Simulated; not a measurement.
Unnamed-code run on PtAl2 (Fm-3m, 3 atoms in the cell): self-consistent single point.

Computed with PBE with spin-orbit coupling, PAW files (plane waves; the unnamed code).

```
PtAl2
1.0
    0.00000     2.97628     2.97628
    2.97628     0.00000     2.97628
    2.97628     2.97628     0.00000
Al Pt
2 1
Cartesian
  1.48814   1.48814   1.48814
  4.46441   4.46441   4.46441
  0.00000   0.00000   0.00000
```

Reference input (self-consistent single point, DFT, PBE, plane waves, PAW files): kpoints.mp_grid.grid = 7 7 7; hamiltonian.xc = pbe; hamiltonian.pseudopotentials = {kind: paw} (an earlier, softer set of the program's PAW files); scf.occupations.method = fermi_dirac; scf.occupations.width = 0.1 eV. This run's input differs from it in these lines:

Unnamed-code input:
```diff
@@ -13,3 +13,6 @@
   xc: pbe
-  pseudopotentials: { paw: { folder: ./paw }, kind: paw }
+  pseudopotentials: { paw: { folder: ./paw }, kind: paw_fr }
+magnetization:
+  noncollinear: true
+  spin_orbit: true
 scf:
```

Output, abridged:

```
SCF iter   1: F=—  HF=-13638.267349 eV  |F-HF|=—  |Δ(HF+E_count)|=         —  Δρ=9.53e-2  dr2=5.98e0  dr2_m=0.00e0 (ungated)  ethr=3.10e-3  |M|=0.00e0 ∫|m|=0.00e0 μB  |m|>n=0.0e0 m-floor=0.0e0 τ_xc=0.0e0  β_m=0.30  ⟨swp⟩=6.5  Hψ=1587  notcnv=0  defer=10
all-band conjugate gradients solve this SCF's bands
preconditioner: auto → Kerker (q_TF=auto, 2.393 Å⁻¹)
spin=Noncollinear: Kerker preconditioning applied to the charge; magnetization (m_x, m_y, m_z) channels mix plain (no charge-response kernel on spin).
   [... lines left out ...]
SCF iter   7: F=—  HF=-13637.041572 eV  |F-HF|=—  |Δ(HF+E_count)|=   4.84e-5  Δρ=9.77e-5  dr2=8.20e-6  dr2_m=0.00e0 (ungated)  ethr=3.23e-7  |M|=0.00e0 ∫|m|=0.00e0 μB  |m|>n=0.0e0 m-floor=0.0e0 τ_xc=0.0e0  β_m=0.98  ⟨swp⟩=2.0  Hψ=443  notcnv=0  defer=44
SCF iter   8: F=-13637.041573 eV  HF=-13637.041573 eV  |F-HF|=3.09e-9  |Δ(HF+E_count)|=   1.20e-6  Δρ=1.06e-5  dr2=3.87e-8  dr2_m=0.00e0 (ungated)  ethr=4.17e-10  |M|=0.00e0 ∫|m|=0.00e0 μB  |m|>n=0.0e0 m-floor=0.0e0 τ_xc=0.0e0  ⟨swp⟩=9.4  Hψ=1664  notcnv=0
SCF 1 converged in 8 iterations: F = -13637.041573 eV  dr2 = 3.87e-8
Magnetization: |M| = 0.0000 μB,  M = (+0.0000, +0.0000, +0.0000) μB
Absolute magnetization: 0.0000 μB (∫|m|)
  site 0: m = (+0.0000, +0.0000, +0.0000) μB, |m| = 0.0000 μB  (R = 1.06 Å)
  site 1: m = (+0.0000, +0.0000, +0.0000) μB, |m| = 0.0000 μB  (R = 1.06 Å)
  site 2: m = (+0.0000, +0.0000, +0.0000) μB, |m| = 0.0000 μB  (R = 1.06 Å)
Free energy (F): -13637.041573 eV
Internal energy: -13636.996609 eV  (E = F + TS)
E sigma→0 (E₀):  -13637.019091 eV
Entropy (-TS):   -0.044964 eV (-14.988 meV/atom)
Fermi energy:    11.022029 eV
--- Forces (eV/Å), atoms counted from 1 ---
  atom   1  Al    -0.00000000     0.00000000    -0.00000000
   [... zero for the other atoms too ...]
--- Stress (GPa, compression-positive) ---
       -0.920605       0.000000       0.000000
       -0.000000      -0.920605       0.000000
       -0.000000       0.000000      -0.920605
  P = ⅓ Tr σ = -0.9206 GPa (-9.206 kbar)
  The stress holds the Pulay correction. Without it, at fixed plane waves, as pw.x and ABINIT print it: P = -1.0268 GPa
```

The run converged in 8 iterations. Against the reference run the pressure goes from -0.43 to -0.92 GPa.

The starting cell has typed, rounded lattice constants, without a prior relaxation at this level. Its lattice was rescaled by a random factor within 2.5 % of one. The unnamed code's pressure includes its estimate of the finite-basis (Pulay) stress.
